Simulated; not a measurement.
zinc blende GaP, (001) cell, strained to InP (held in plane at the lattice of InP): strain +8.25 and +8.25 % in plane, -7.33 % along the normal after relaxing.

```xyz
4
Lattice="4.2147 0.0000 0.0000 0.0000 4.2147 0.0000 0.0000 0.0000 5.1025" Properties=species:S:1:pos:R:3 pbc="T T T"
Ga     0.0000     0.0000     0.0000
P      2.1074     0.0000     1.2756
Ga     2.1074     2.1074     2.5512
P      0.0000     2.1074     3.8269
```

Values marked by level come from PBE (plane waves to 420 eV, PAW); r2SCAN (plane waves to 500 eV, PAW); PBE with spin-orbit coupling (plane waves to 420 eV, PAW); HSE06 (plane waves to 420 eV, PAW); HSE06 with spin-orbit coupling (plane waves to 420 eV, PAW). Geometries and values that name no level are of the first. Values not marked SOC have no spin–orbit coupling; PBE gaps are too small against experiment. Its k-point mesh 7×7×6, Fermi–Dirac width 0.01 eV. HSE06 ran on meshes of its own (5×5×4, 4×4×3); its edges and gaps are taken over the mesh and over extra points off it, mostly where PBE has its edges.

All levels ran on one geometry.

| level | mesh | gap (eV) | valence edge over the mean potential (eV) | conduction edge (eV) |
|---|---|---|---|---|
| PBE | 7×7×6 | 0.36 | 3.08 | 3.44 |
| r2SCAN | 7×7×6 | 0.64 | 2.92 | 3.56 |
| HSE06 | 5×5×4 | (withheld) | (withheld) | (withheld) |
| PBE+SOC | 7×7×6 | 0.36 | 3.08 | 3.44 |
| HSE06+SOC | 4×4×3 | (withheld) | (withheld) | (withheld) |

Question: Some entries are withheld; supply them.

Answer: 
- HSE06, gap (eV): 1.09
- HSE06, valence edge over the mean potential (eV): 2.70
- HSE06, conduction edge (eV): 3.79
- HSE06+SOC, gap (eV): 1.16
- HSE06+SOC, valence edge over the mean potential (eV): 2.71
- HSE06+SOC, conduction edge (eV): 3.87
